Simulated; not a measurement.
Base system: GaS in the beta-GaS type structure (space group P6_3/mmc, No. 194; a = 3.534 Å, c = 15.041 Å; layered, stacked along the Cartesian z axis).

Level of theory: PBEsol-D3(BJ) (plane waves to 420 eV, PAW, no spin-orbit coupling).

Before the change:

The lattice parameter a is 3.534 Å and the gap character comes out as indirect, Γ → M.

Now apply this change: the layers are restacked (two layers a cell, second turned by 180° and shifted by (a₁+a₂)/3, start P6_3/mmc; shifts [u, v] are in units of the layer's in-plane vectors (at 120° in hexagonal layers), while a₁, a₂ are such vectors taken at 60°) and relaxed.

Starting cell:

```xyz
8
Lattice="-1.7672 -3.0609 0.0000 -1.7672 3.0609 0.0000 0.0000 0.0000 -15.0413" Properties=species:S:1:pos:R:3 pbc="T T T"
S     -1.7672    -1.0203     0.0000
Ga    -1.7672     1.0203   -13.9495
Ga    -1.7672     1.0203   -11.5302
S     -1.7672    -1.0203   -10.4384
S     -1.7672    -1.0203    -7.5207
Ga     0.0000     0.0000    -6.4289
Ga     0.0000     0.0000    -4.0095
S     -1.7672    -1.0203    -2.9177
```

### Question
Estimate the effect on the gap between layers.

### Answer
The gap between layers comes out as 3.51 Å.

### Question
Estimate the effect on the lattice parameter a.

### Answer
The lattice parameter a shrinks by 0.005 Å to 3.530 Å.

### Question
What happens to the gap character?

### Answer
The gap character (in this cell's own zone, which can be folded) becomes indirect, k = (0, 0.091, 0) in the run's primitive reciprocal basis → M (base: indirect, Γ → M).

Stability against distortions to lower symmetry was not tested.

The program is a first-principles code.
